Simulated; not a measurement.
Zinc-blende GaN (the metastable polymorph, not wurtzite) under load (strained to space group I-4m2), the program with r2SCAN with spin-orbit coupling, rigid bands. Condition of this run: biaxial stress in (001) of -8 GPa (compression positive) (the target of the relaxation). Band gap 1.77 eV, N_c = 1.73e18 cm⁻³ and N_v = 1.27e19 cm⁻³ at 300 K, conductivity masses along x (a = (0.00, 2.33, 2.16) Å; b = (2.33, 0.00, 2.16) Å; c = (2.33, 2.33, 0.00) Å) of 0.173 mₑ (electrons) and 0.956 mₑ (holes). Take k_BT = 0.02585 eV.

**Question.** A film of it is 8 nm thick, with its normal along the direction named. Estimate the confinement energies in an infinite well.

**Answer.** ħ²π²/(2m t²) = 0.376 eV·nm²/(m/mₑ × t²) gives 34.0 meV for electrons and 6.15 meV for holes, so the gap would widen to about 1.81 eV. Finite barriers and nonparabolic bands lower this, and with several valleys or bands the heaviest mass along the normal sets the lowest level, not this average.

**Question.** What thermal injection velocity √(2k_BT/πm) limits a ballistic channel along the direction named?

**Answer.** 1.29e7 cm/s for electrons and 5.50e6 cm/s for holes, a ratio of √(m_h/m_e) = 2.35, for dilute carriers.

**Question.** Find the intrinsic carrier density and the intrinsic Fermi level.

**Answer.** n_i = √(N_c N_v) exp(−E_g/2k_BT) = 4.69e18 × exp(−34.23) = 6.4e3 cm⁻³. The level lies (k_BT/2) ln(N_v/N_c) = 26 meV from mid-gap (positive towards the conduction band). Each 0.1 eV added to the gap lowers n_i by a factor of 6.9.

Rigid bands with the computed gap; masses take one relaxation time for all states. Geometry: cell and atoms relaxed with PBEsol.
